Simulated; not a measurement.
Effect of uniaxial strain ε_zz = −2.00 % on Mg2Sn

The parent structure is Mg$_{2}$Sn (space group Fm-3m, No. 225; a = 6.6638 Å; relaxed with 0.1 eV smearing). Axes: x, y, z lie along the cube axes.

One thing is altered: the cell is compressed by 2.00 % along z with no lateral relaxation, atoms relaxed at fixed cell.

The values are results of LDA/PAW, without spin-orbit coupling, not measurements. k-mesh 15×15×15 (Γ-centred); smearing 0.1 eV (Fermi–Dirac).

The volume per atom drops by 0.49 Å³ (24.66 Å³ → 24.17 Å³) and the space group becomes I4/mmm (No. 139) (base: Fm-3m (No. 225)). The shortest interatomic distance falls by 0.0191 Å, from 2.886 Å to 2.866 Å and the energy increases by 2.6 meV/atom. The pressure (mean of the normal stresses, compression positive) goes from zero to 1.0 GPa and the band gap is still zero. The stress (xx, yy, zz, yz, xz, xy; compression positive) comes out as (0.7, 0.7, 1.7, 0.0, 0.0, 0.0) GPa.

Final structure:

```yaml
crystal:
  lattice:
    - [0.00000, 3.33192, 3.26528]
    - [3.33192, 0.00000, 3.26528]
    - [3.33192, 3.33192, 0.00000]
  atoms:
    - { symbol: Mg, position: [0.25000, 0.25000, 0.25000] }
    - { symbol: Mg, position: [0.75000, 0.75000, 0.75000] }
    - { symbol: Sn, position: [0.00000, 0.00000, 0.00000] }
```

Whether these cells are dynamically stable was not tested.
